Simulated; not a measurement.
An input (PBE (PAW, without spin-orbit coupling)):

Input:
```yaml
crystal:
  lattice:
    - [0.0492623215, 2.8808375159, 2.8808375159]
    - [2.8808375159, 0.0492623215, 2.8808375159]
    - [2.9300998374, 2.9300998374, 0]
  atoms:
    - { symbol: Ge, position: [0, 0, 0] }
    - { symbol: Ge, position: [0.25, 0.25, 0.25] }
basis: { ecutwfc: 420, ecutrho_ratio: 4, xc_grid: 2, fft_grid_basis: typed }
kpoints: { mp_grid: { grid: [14, 14, 14] } }
hamiltonian:
  xc: pbe
  dispersion: none
  pseudopotentials: { kind: paw }
scf: { occupations: { method: fermi_dirac, width: 0.05 }, convergence: { dr2_threshold: 0.0000000002 } }
relax: { f_tol: 0.005, max_steps: 50 }
output: { forces: true, stress: true }
checkpoint: { write: state.ck, write_every: 1000 }
```

### Question
Which symmetry and how many k-points will the program report, and about how many plane waves at Γ?

### Answer
Space group Imma (ITA 74) with 8 operations, k-points 428 of 2744, and 933 plane waves at Γ.

The cells carry an imposed strain or load. No phonon test of stability was made. The cell was made from Ge in the diamond structure (space group Fd-3m, No. 227) by this change: tensor shear ε_xy = +1.71 %.
